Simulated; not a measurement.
Take BaTiO₃ in the cubic perovskite structure (space group Pm-3m, No. 221; a = 3.970 Å) as the base.

Method: PBEsol (PAW; 420 eV plane waves; no SOC).

Before the change:

| Item | Value |
|---|---|
| Volume per atom | 12.51 Å³ |
| Gap character | indirect, R → Γ |

It is then changed as follows: full substitution Ti → Sn; the structure is relaxed again.

Q: How does this affect the volume per atom?

A: The volume per atom rises by 1.492 Å³, from 12.51 Å³ to 14.01 Å³.

Q: Estimate the effect on the gap character.

A: The gap character stays indirect, R → Γ.

Q: Predict the new electron mass.

A: The electron mass comes out as 0.16 mₑ (at Γ).

Effective masses come from finite differences of ±0.01 Å⁻¹. Whether these cells are dynamically stable was not tested. All final runs are without spin polarisation. Many cubic perovskites are stable only at high temperature; tilts and polar distortions were not tested. This is not the structure that BaTiO3 has at room temperature and ambient pressure.
